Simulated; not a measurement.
Take NaCl in the rock salt structure (space group Fm-3m, No. 225; a = 5.696 Å) as the base. Axes: x, y, z lie along the cube axes.

Level of theory: PBE, no spin-orbit coupling.

Base values:

- Valence-band top at Γ = 0.00, 0.00, 0.00 eV
- Gap character = direct at Γ
- Band gap = 5.00 eV

It is then changed as follows: tensor shear ε_xy = +1.43 % (engineering shear γ = 0.0286), atoms relaxed at fixed cell.

Task: What happens to the stress, valence-band top at Γ, gap character and band gap?

Result: The stress (xx, yy, zz, yz, xz, xy; compression positive) comes out as (0.01, 0.01, 0.00, 0.00, 0.00, -0.35) GPa; the valence-band top at Γ (three highest levels, from the VBM) goes from 0.00, 0.00, 0.00 eV to 0.00, -0.05, -0.10 eV; the gap character stays direct at Γ; the band gap falls by 0.06 eV (5.00 eV → 4.94 eV).

The cells carry an imposed strain or load. Stability against distortions was not tested. k-point labels follow each cell's own Brillouin zone.
